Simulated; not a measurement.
Start from YOF (space group P4/nmm, No. 129; a = 3.8109 Å, c = 5.4213 Å; a cell from a computed database, its experimental status unchecked). Axes: x, y, z lie along a, b, c of the conventional cell.

Level of theory: PBEsol, no spin-orbit coupling.

One thing is altered: uniaxial strain ε_zz = +1.31 %, all other strain components held at zero; the atoms relax in the strained cell.

Question: Predict the stress tensor and what it implies for the stiffness.

Answer: Stress of the strained cell less that of the base (GPa, compression positive):
```
  -0.80    0.00    0.00
   0.00   -0.80    0.00
   0.00    0.00   -3.20
```

Then −Δσ_ii/ε with ε = 0.0131 gives secant stiffness values (nonlinear terms included at this strain): C33 ≈ 244 GPa, C13 ≈ 61 GPa and C23 ≈ 61 GPa.

No phonon test of stability was made.
